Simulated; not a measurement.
**TlBr, response to strain**

Start from TlBr in the CsCl type structure (space group Pm-3m, No. 221; a = 3.915 Å). Axes: x, y, z lie along the cube axes.

Strains are applied to the cell and any free atomic positions relax; under biaxial strain the out-of-plane vector relaxes too.

The values are results of PBEsol, no spin-orbit coupling, not measurements.

```tsv
variant	out-of-plane strain	band gap	shortest interatomic distance	gap character
base	–	1.59 eV	3.390 Å	–
biaxial strain −3.00 %, plane normal [001], relaxed out of plane	+2.80 %	1.23 eV	3.355 Å	indirect, Z → X
biaxial strain −2.50 %, plane normal [001], relaxed out of plane	+2.31 %	1.29 eV	3.361 Å	indirect, Z → X
biaxial strain −2.00 %, plane normal [001], relaxed out of plane	+1.82 %	1.36 eV	3.366 Å	indirect, Z → X
biaxial strain −1.50 %, plane normal [001], relaxed out of plane	+1.34 %	1.42 eV	3.372 Å	indirect, Z → X
biaxial strain +0.50 %, plane normal [001], relaxed out of plane	-0.44 %	1.56 eV	3.396 Å	indirect, X → Z
biaxial strain +1.50 %, plane normal [001], relaxed out of plane	-1.24 %	1.51 eV	3.410 Å	indirect, X → Z
biaxial strain +2.00 %, plane normal [001], relaxed out of plane	-1.62 %	1.49 eV	3.418 Å	indirect, X → Z
biaxial strain +2.50 %, plane normal [001], relaxed out of plane	-1.98 %	1.47 eV	3.425 Å	indirect, X → Z
biaxial strain +3.00 %, plane normal [001], relaxed out of plane	-2.32 %	1.45 eV	3.433 Å	indirect, X → Z
```

With Tl present, leaving out spin-orbit coupling can change the band edges. Stability against distortions was not tested. k-point labels follow each cell's own Brillouin zone.
